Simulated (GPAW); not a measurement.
GPAW run on BaZrO3 (Pm-3m, 5 atoms in the cell): self-consistent single point.

Method: LDA (Perdew-Wang 92), GPAW PAW datasets LDA (gpaw-data 1.0.1) (plane waves; GPAW 25.7.0).

```
BaZrO3
1.0
    4.21239     0.00000     0.00000
    0.00000     4.21239     0.00000
    0.00000     0.00000     4.21239
Ba Zr O
1 1 3
Direct
  0.00000   0.00000   0.00000
  0.50000   0.50000   0.50000
  0.50000   0.00000   0.50000
  0.00000   0.50000   0.50000
  0.50000   0.50000   0.00000
```

Reference input (self-consistent single point, DFT PBEsol, plane waves, GPAW PAW datasets PBEsol (made by gpaw-setup)): mode = pw; ecut = 950 eV; xc = PBEsol; kpts = 8 8 8; mesh shift (steps) = 0 0 0; occupations.name = fermi-dirac; occupations.width = 0.05 eV; nbands = -6; convergence.bands = -4; symmetry.symmorphic = false; symmetry.tolerance = 0.0005; maxiter = 150. This run's input differs from it in these lines:

```diff
@@ -16,3 +16,3 @@
 calc = GPAW(mode=PW(950),
-            xc='PBEsol',
+            xc='LDA',
             kpts={'size': (8, 8, 8), 'gamma': True},
```

Its files differ too (potentials: GPAW PAW datasets LDA (gpaw-data 1.0.1)).

The program printed (abridged):

```
     iter     time        total  log10-change:
                         energy   eigst   dens
iter:   1 --:--:--   -49.940728   +0.44
iter:   2 --:--:--   -48.656684   -0.37  -0.92
iter:   3 --:--:--   -45.661836   -0.24  -0.99
iter:   4 --:--:--   -45.583193   -0.67  -1.30
iter:   5 --:--:--   -45.798058   -0.97  -1.43
iter:   6 --:--:--   -45.488583   -1.20  -1.55
iter:   7 --:--:--   -45.492639   -1.75  -2.30
iter:   8 --:--:--   -45.488624c  -2.48  -2.24
iter:   9 --:--:--   -45.492637c  -2.82  -2.54
iter:  10 --:--:--   -45.493472c  -3.31  -2.40
iter:  11 --:--:--   -45.484760c  -2.64  -2.34
iter:  12 --:--:--   -45.485037c  -3.35  -3.34
iter:  13 --:--:--   -45.485020c  -4.06  -3.72
iter:  14 --:--:--   -45.485008c  -4.47  -4.03c
iter:  15 --:--:--   -45.485007c  -5.13  -4.17c
iter:  16 --:--:--   -45.485012c  -5.00  -4.18c
iter:  17 --:--:--   -45.485009c  -4.97  -4.16c
iter:  18 --:--:--   -45.485002c  -5.58  -4.20c
   [... 9 lines left out ...]
iter:  28 --:--:--   -45.484999c  -6.98  -5.04c
iter:  29 --:--:--   -45.484999c  -6.90  -5.14c
iter:  30 --:--:--   -45.484999c  -7.32  -5.24c
iter:  31 --:--:--   -45.484999c  -7.22  -5.56c
iter:  32 --:--:--   -45.484999c  -7.46c -5.11c
Converged after 32 iterations.

Dipole moment: (-0.000000, -0.000000, -0.000000) |e|*Ang

Energy contributions relative to reference atoms: (reference = -324978.060453)

Kinetic:        +32.136466
Potential:      -36.793498
External:        +0.000000
XC:             -41.578787
Entropy (-ST):   -0.000000
Local:           +0.750820
SIC:             +0.000000
--------------------------
Free energy:    -45.484999
Extrapolated:   -45.484999

Showing only first 2 kpts
 Kpt  Band  Eigenvalues  Occupancy
  0    18      6.43914    2.00000
  0    19      6.43914    2.00000
  0    20      9.73703    0.00000
  0    21      9.73703    0.00000

  1    18      6.38257    2.00000
  1    19      6.38257    2.00000
  1    20      9.79020    0.00000
  1    21     10.09648    0.00000

Fermi level: 8.05049

Gap: 3.061 eV
Transition (v -> c):
   [... lines left out ...]
Direct gap: 3.298 eV
   [... lines left out ...]
Energy (eV): -45.484999

Forces in eV/Ang:
  0 Ba    0.00000    0.00000    0.00000
  1 Zr    0.00000    0.00000    0.00000
  2 O     0.00000    0.00000    0.00000
  3 O     0.00000    0.00000    0.00000
  4 O     0.00000    0.00000    0.00000

Stress tensor:
     0.049894     0.000000     0.000000
     0.000000     0.049894     0.000000
     0.000000     0.000000     0.049894
Stress (GPa, Voigt): [7.9939 7.9939 7.9939 0.     0.     0.    ]
```

The run converged in 32 iterations. GPAW prints stress with tension positive. Against the reference run the gap on the mesh goes from 3.084 to 3.061 eV.

At such cutoffs GPAW's stress carries a finite-basis (Pulay) error, which enters relaxed cells too; its log prints stress with tension positive.

The starting cell comes from a database of computed structures (which also holds hypothetical and non-ambient phases and stackings), without a prior relaxation at this level.

Cost on one core of a shared machine: roughly 2 min.
